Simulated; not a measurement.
A computed series for KF: response to strain

The parent structure is KF in the rock salt structure (space group Fm-3m, No. 225; a = 5.4208 Å). Axes: x, y, z lie along the cube axes.

Strains are applied to the cell and any free atomic positions relax; under biaxial strain the out-of-plane vector relaxes too; under stress the whole cell relaxes.

Computed with DFT with PBE, PAW potentials and a 420 eV plane-wave cutoff, spin-orbit coupling left out.

Notes on the quantities. pressure: mean of the normal stresses, compression positive.

| case | volume per atom | band gap | space group | pressure |
|---|---|---|---|---|
| base | 19.91 Å³ | 5.96 eV | Fm-3m (No. 225) | 0.0 kbar |
| biaxial strain +4.39 %, plane normal [111], relaxed out of plane | 20.87 Å³ | 5.66 eV | R-3m (No. 166) | -12.9 kbar |
| isotropic strain −5.94 % | 16.57 Å³ | 6.99 eV | Fm-3m (No. 225) | 83.1 kbar |
| isotropic strain −3.00 % | 18.17 Å³ | 6.44 eV | Fm-3m (No. 225) | 33.0 kbar |
| isotropic strain −2.09 % | 18.69 Å³ | 6.29 eV | Fm-3m (No. 225) | 21.4 kbar |
| isotropic strain +4.05 % | 22.43 Å³ | 5.40 eV | Fm-3m (No. 225) | -26.0 kbar |
| isotropic strain +4.79 % | 22.91 Å³ | 5.31 eV | Fm-3m (No. 225) | -29.1 kbar |
| uniaxial strain ε_yy = +0.78 % | 20.07 Å³ | 5.92 eV | I4/mmm (No. 139) | -2.2 kbar |
| tensor shear ε_yz = +0.99 % | 19.91 Å³ | 5.95 eV | Immm (No. 71) | 0.0 kbar |
| uniaxial stress, 1 GPa compression along z | 19.71 Å³ | 5.99 eV | I4/mmm (No. 139) | – |

Stability under load was not tested beyond the relaxation.
